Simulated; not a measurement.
## Li(Nb,Sb)O3: Li$_{8}$NbO$_{24}$Sb$_{7}$

A 40-atom cell of Li(Nb,Sb)O3 started in the LiNbO3 type structure, site fractions Nb 0.125, Sb 0.875, short-range order -0.14 in the first shell of the mixed sites (0 is random, a negative value favours unlike neighbours), space group R3 at the end, an ordered arrangement that its symmetry holds.

Levels used, each named beside its values: PBE (plane waves to 420 eV, PAW); PBE with spin-orbit coupling (plane waves to 420 eV, PAW). Geometries and values that name no level are of the first. Values not marked SOC have no spin–orbit coupling; the runs are not spin-polarised. Its k-point mesh 3×3×3, Fermi–Dirac width 0.01 eV.

The volume per atom is 10.68 Å³ and the Li–O bonds is 2.149 Å on average, from 1.987 to 2.347 (45). The O–Sb bonds is 2.015 Å on average, from 1.969 to 2.042 (42) and the distance between neighbouring Li and Sb cations, which are not bonded to each other, is 3.050 Å on average, from 2.967 to 3.102 (28). The distance between neighbouring Li and Nb cations, likewise no bond, comes out as 3.184 Å on average, from 2.958 to 3.386 (7). This average takes in seven Li around the one Nb, the farther ones included, against about four around each Sb, so the two averages don't show which cation sits closer to Li. The check of the structure type is not passed: over a tenth of the atoms count other neighbours than the ideal type within 1.2 times their shortest bond (scaled by covalent radii), so no mixing enthalpy is given. The PBE gap from the mesh and a search of the zone is 2.17 eV. The PBE+SOC gap over the mesh and listed points alone is 2.18 eV, so the small difference between the two is partly one of sampling.

```
CELL_PARAMETERS angstrom
      0.00000    -5.99018    -4.58440
     -5.18765     2.99509    -4.58440
      5.18765     2.99509    -4.58440
ATOMIC_POSITIONS crystal
  Li 0.77827 0.77225 0.27394
  Li 0.77394 0.27827 0.77225
  Li 0.27552 0.77552 0.77552
  Li 0.27225 0.27394 0.27827
  Li 0.27591 0.27689 0.77543
  Li 0.27543 0.77591 0.27689
  Li 0.77842 0.27842 0.27842
  Li 0.77689 0.77543 0.77591
  Sb 0.49185 0.49147 0.99200
  Sb 0.49200 0.99185 0.49147
  Nb 0.99350 0.49350 0.49350
  Sb 0.99147 0.99200 0.99185
  Sb 0.99202 0.99282 0.49143
  Sb 0.99143 0.49202 0.99282
  Sb 0.49168 0.99168 0.99168
  Sb 0.49282 0.49143 0.49202
  O  0.74031 0.04839 0.41250
  O  0.73996 0.54510 0.90997
  O  0.24000 0.04650 0.91078
  O  0.23899 0.54381 0.42040
  O  0.92040 0.73899 0.54381
  O  0.91250 0.24031 0.04839
  O  0.41078 0.74000 0.04650
  O  0.40997 0.23996 0.54510
  O  0.04510 0.90997 0.23996
  O  0.04381 0.42040 0.73899
  O  0.54650 0.91078 0.74000
  O  0.54839 0.41250 0.24031
  O  0.04462 0.23987 0.41842
  O  0.04519 0.74047 0.91042
  O  0.54613 0.23999 0.91066
  O  0.54832 0.74042 0.41214
  O  0.24047 0.91042 0.54519
  O  0.24042 0.41214 0.04832
  O  0.73999 0.91066 0.04613
  O  0.73987 0.41842 0.54462
  O  0.91214 0.04832 0.74042
  O  0.91842 0.54462 0.23987
  O  0.41066 0.04613 0.23999
  O  0.41042 0.54519 0.74047
```
